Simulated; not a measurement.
A set of cells, compared by their band gap.

Cell A: a sheet of composition Si2C4, 6 atoms, square cell of 4.69 Å (22.0 Å²), symmetry P4/mbm, 0.0 Å thick under 16 Å of vacuum, in-plane vectors relaxed; planes from bottom to top: Si2C4, all atoms in one plane, kept flat by symmetry in the relaxation, so it may be unstable to buckling; a model cell; spin state with PBE: run without spin, k-point mesh 8×8×1.
```yaml
crystal:
  lattice:
    - [4.69355, 0.00000, 0.00000]
    - [0.00000, 4.69355, 0.00000]
    - [0.00000, 0.00000, 16.00000]
  atoms:
    - { symbol: Si, position: [0.00000, 0.00000, 0.50000] }
    - { symbol: Si, position: [0.50000, 0.50000, 0.50000] }
    - { symbol: C, position: [0.10102, 0.60102, 0.50000] }
    - { symbol: C, position: [0.89898, 0.39898, 0.50000] }
    - { symbol: C, position: [0.60102, 0.89898, 0.50000] }
    - { symbol: C, position: [0.39898, 0.10102, 0.50000] }
```

Cell B: a sheet of composition Si2C4, 6 atoms, square cell of 4.41 Å (19.4 Å²), symmetry P-42₁m, 1.3 Å thick under 16 Å of vacuum, in-plane vectors relaxed; planes from bottom to top: C2 | Si2 | C2; a model cell; spin state with PBE: run without spin, k-point mesh 8×8×1.
```
C2Si
1.0
    4.40985     0.00000     0.00000
    0.00000     4.40985     0.00000
    0.00000     0.00000    17.34000
Si C
2 4
Direct
  0.00000   0.00000   0.50000
  0.50000   0.50000   0.50000
  0.10904   0.60904   0.53816
  0.89096   0.39096   0.53816
  0.60904   0.89096   0.46184
  0.39096   0.10904   0.46184
```

All numbers come from an electronic-structure code, plane waves with PAW, the program's default PAW set, cutoff 420 eV, 500 eV for r2SCAN. The structures are at rest with PBE; other levels are single points on them. Neutral cells; Fermi-Dirac smearing of at most 0.05 eV in the solids, energies taken to zero width. The lattices are those relaxed with PBE, so at other levels the solids can be strained, which adds to the spread. No structure search was made; lower ones may exist. A dispersion term ran beside these levels; it doesn't touch the electrons. Gaps are highest filled to lowest empty Kohn-Sham level on the run's k-point mesh, states of defects and surfaces included; edges off the mesh make the true gap smaller, and under 0.08 eV counts as none.

Problem. Predict the band gap (eV) of each cell with PBE.

Solution. 
| cell | PBE |
|---|---|
| A | none |
| B | 1.40 |

With PBE the value of B exceeds that of A by 1.4 eV.

Problem. Does the picture change with the functional?

Solution. 
```csv
cell,r2SCAN
A,none
B,1.59
```

With r2SCAN the value of B exceeds that of A by 1.59 eV.
